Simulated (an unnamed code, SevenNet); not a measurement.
For CdSiP2 (model structure, started from the chalcopyrite type, I-42d, No. 122, 8 atoms in the cell), the machine-learned potential SevenNet-0 (trained on PBE and PBE+U data) gives:

| Property | Result |
|---|---|
| lattice parameter a | 5.756 Å |
| lattice parameter c | 10.464 Å |

Task: What does PBEsol in the unnamed code (plane waves, PAW) give for the same quantities?

Result: 
- lattice constant a: 5.644 Å (shrinks by 1.9 %)
- lattice parameter c: 10.500 Å (increases by 0.3 %)

Changes are worked out from the printed values.

Unless a cell is named, each level is at its own relaxed cell (SevenNet-0 21.67, PBEsol 20.91 Å³/atom).

The unnamed code's density-functional and Hartree–Fock values are scalar-relativistic unless marked +SOC, with PAW data made under PBE.

A model structure was made by putting elements into a prototype or built by hand; it is no filed structure, need not be a known phase, and can be a saddle point held by its symmetry.

The unnamed code is a program for electronic structure.
